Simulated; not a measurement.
# What uniaxial strain ε_xx = +0.60 % does to SnO

The reference is SnO (space group P4/nmm, No. 129; a = 3.837 Å, c = 4.759 Å; layered, stacked along the Cartesian z axis). Axes: x, y, z lie along a, b, c of the conventional cell.

The change: the cell is stretched by 0.60 % along x with no lateral relaxation; the atoms relax in the strained cell.

Computed with PBE-D3(BJ) (plane waves to 420 eV, PAW, spin-orbit coupling left out). Settings: 12×12×10 k-points, 0.05 eV Fermi–Dirac smearing.

The volume per atom goes up by 0.105 Å³ to 17.62 Å³ and the space group goes from P4/nmm (No. 129) to Pmmn (No. 59). The shortest interatomic distance stays essentially unchanged (224.1 pm against 224.2 pm) and the energy stays essentially unchanged. The pressure (mean of the normal stresses, compression positive) goes from zero to -0.4 GPa and the band gap remains zero. The stress (xx, yy, zz, yz, xz, xy; compression positive) amounts to (-0.6, -0.5, -0.1, 0.0, 0.0, 0.0) GPa (rough).

Final structure:

```yaml
crystal:
  lattice:
    - [3.86011, 0.00000, 0.00000]
    - [0.00000, 3.83709, 0.00000]
    - [0.00000, 0.00000, 4.75881]
  atoms:
    - { symbol: Sn, position: [0.50000, 0.00000, 0.75731] }
    - { symbol: Sn, position: [0.00000, 0.50000, 0.24269] }
    - { symbol: O, position: [0.50000, 0.50000, 0.00113] }
    - { symbol: O, position: [0.00000, 0.00000, 0.99887] }
```

Without a gap, meshes like the base's 12×12×10 leave anisotropic stresses uncertain by several tenths of a GPa, and small strain energies with them. Whether these cells are dynamically stable was not tested. The final runs are not spin-polarised. Gaps under 0.05 eV, about the width of the smearing, are given as zero. The zero or small gap of SnO can change with the level of theory.

The program is a first-principles code.
